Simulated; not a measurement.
# Sensitivity of a calculation on AgCl (Fm-3m, 2 atoms in the cell) to its settings

```xyz
2
Lattice="0.0000 2.8292 2.8292 2.8292 0.0000 2.8292 2.8292 2.8292 0.0000" Properties=species:S:1:pos:R:3 pbc="T T T"
Ag     0.0000     0.0000     0.0000
Cl     2.8292     2.8292     2.8292
```

Base run A: the program with PBE0, PAW files made with PBE, self-consistent single point.

Its settings: basis.ecutwfc = 420 eV; kpoints.mp_grid.grid = 8 8 8; hamiltonian.xc = pbe0; hamiltonian.pseudopotentials = {kind: paw} (the program's default PAW files); scf.occupations.method = fixed.

The starting cell comes from a database of computed structures (which also holds hypothetical and non-ambient phases and stackings), without a prior relaxation at this level. Its lattice was rescaled by a random factor within 2.5 % of one. The program's pressure includes its estimate of the finite-basis (Pulay) stress.

ΔF is the free energy per atom less that of run A. A dash stands where there is no value to compare (another energy zero or no entropy term, no result, no spin, no clean gap, or a mesh too coarse for one). Absolute energies have different zeros for different potentials, functionals, Hubbard and dispersion terms and are not compared across them.

These are the values that this program gave, and no reference. The shifted mesh of run D has a lower symmetry than the crystal, which hardly touches the energy and pressure here.

```tsv
run	change	ΔF (meV/atom)	pressure (GPa)	gap on the mesh (eV)	k-points
A	base	0.00	-1.27	3.128	29
B	hamiltonian.xc: pbe0 → pbe [PBE]	–	-0.95	0.934	29
C	hamiltonian.xc: pbe0 → hse06 [HSE06]	–	-1.12	2.436	29
D	kpoints.mp_grid.grid: 8 8 8 → 6 6 6; kpoints.mp_grid.shift: default → 0.5 0.5 0.5	0.01	-1.27	3.543	28
E	scf.convergence.dr2_threshold: default (1e-07 eV) → 1e-06 eV	0.00	-1.27	3.128	29
F	scf.mixing.algorithm: default (the program chose MSR1) → anderson; scf.mixing.ndim: default → 4	0.00	-1.27	3.128	29
G	scf.exx.singularity: default → regularized	–	-1.28	3.134	29
H	scf.mixing.preconditioner: default (the program chose none) → kerker_dos	0.00	-1.26	3.128	29
```

Run C against A: The pressure goes from -1.27 to -1.12 GPa and the gap on the mesh goes from 3.128 to 2.436 eV.

Run B against A: The pressure goes from -1.27 to -0.95 GPa and the gap on the mesh goes from 3.128 to 0.934 eV.

Run D against A: The free energy hardly moves (within 1 meV/atom), the pressure stays at -1.27 GPa and the gap on the mesh goes from 3.128 to 3.543 eV. The band gap itself has not changed: the shifted mesh misses Γ, where run A has its lowest conduction level, so it reads too large a gap.

Keys are those of the program.
